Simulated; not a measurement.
O interstitial in metastable polar orthorhombic HfO2 (start: void with 3O nearest, no. 1; 96-site cell, 2×2×2 shifted sampling). These are PBE, PAW (plane waves to 420 eV) values and carry that method's errors. Total energies of the localised charge states, counted from that of charge 0, and their image corrections (point charge with alignment); the host's valence-band maximum lies at 14.475 eV on the cells' energy zero and its gap is 4.36 eV.

| charge | moment (μB) | E − E(first) (eV) | correction (eV) |
|---|---|---|---|
| 0 | 0.0 | 0.000 | 0.000 |
| −1 | 1.0 | 16.145 | -0.014 |
| −2 | not spin-polarised | 31.378 | 0.096 |

Question: Derive the transition levels above the valence-band maximum and say which of them are thermodynamic.

Answer: A level is the Fermi energy at which two charges have equal formation energy: ε(q/q′) = [E(q′) + corr(q′) − E(q) − corr(q)] / (q − q′) − E_VBM.
ε(0/−1) = [(16.145 + -0.014) − (0.000 + 0.000)] / 1 − 14.475 = 1.66 eV
ε(−1/−2) = [(31.378 + 0.096) − (16.145 + -0.014)] / 1 − 14.475 = 0.87 eV
Charge −1 lies above the lower envelope where its neighbours cross, so the level that counts is ε(0/−2) = [(31.378 + 0.096) − (0.000 + 0.000)] / 2 − 14.475 = 1.26 eV.
Thermodynamic levels at least 0.1 eV inside the gap: (0/−2) at 1.26 eV. They hold to tenths of an eV in this cell. Charges with a result: +1, 0, −1, −2. Others weren't obtained, and one of them could lie lower, also by skipping a charge. Charge +1 has its level within 0.1 eV of a band edge or past it. The geometries come from one start. Flagged in the runs: a host whose relaxation on this sampling wasn't shown to rest, a strain field that reaches the edge of the cell.
